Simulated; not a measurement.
**HfO2 (space group Pnma, No. 62; a cell from a computed database, its experimental status unchecked)**

```cif
data_Hf4O8
_chemical_formula_sum 'Hf4 O8'
_space_group_name_H-M_alt 'P 1'
_space_group_IT_number 1
_cell_length_a 5.52679
_cell_length_b 3.29382
_cell_length_c 6.45308
_cell_angle_alpha 90.000
_cell_angle_beta 90.000
_cell_angle_gamma 90.000
loop_
_space_group_symop_operation_xyz
  'x, y, z'
loop_
_atom_site_label
_atom_site_type_symbol
_atom_site_fract_x
_atom_site_fract_y
_atom_site_fract_z
_atom_site_occupancy
Hf1 Hf 0.75318 0.25000 0.11130 1
Hf2 Hf 0.24682 0.75000 0.88870 1
Hf3 Hf 0.74682 0.75000 0.61130 1
Hf4 Hf 0.25318 0.25000 0.38870 1
O1 O 0.97640 0.75000 0.33944 1
O2 O 0.02360 0.25000 0.66056 1
O3 O 0.52360 0.25000 0.83944 1
O4 O 0.47640 0.75000 0.16056 1
O5 O 0.85965 0.75000 0.92544 1
O6 O 0.14035 0.25000 0.07456 1
O7 O 0.64035 0.25000 0.42544 1
O8 O 0.35965 0.75000 0.57456 1
```

The values are results of an electronic-structure code, PBEsol, PAW, cutoff 420 eV, without spin-orbit coupling, not measurements. k-mesh 5×8×4 (Γ-centred); smearing 0.05 eV (Fermi–Dirac).

| Quantity | Result |
|---|---|
| Volume per atom | 9.79 Å³ |
| Density | 11.90 g/cm³ |
| Band gap | 3.29 eV, direct at Γ |
| Electron mass (principal values) | 0.59, 0.67, 2.2 mₑ |
| Lowest conduction-band minima above the VBM | Γ 3.29 eV |
| Total energy | -5575.005 eV/atom (σ→0; compares only within this code and set-up) |

Spin-orbit coupling, missing from the scalar runs, can matter with Hf. Masses are band curvatures over ±0.01 Å⁻¹ around the edge. Whether these cells are dynamically stable was not tested. This is not the structure that HfO2 has at room temperature and ambient pressure.
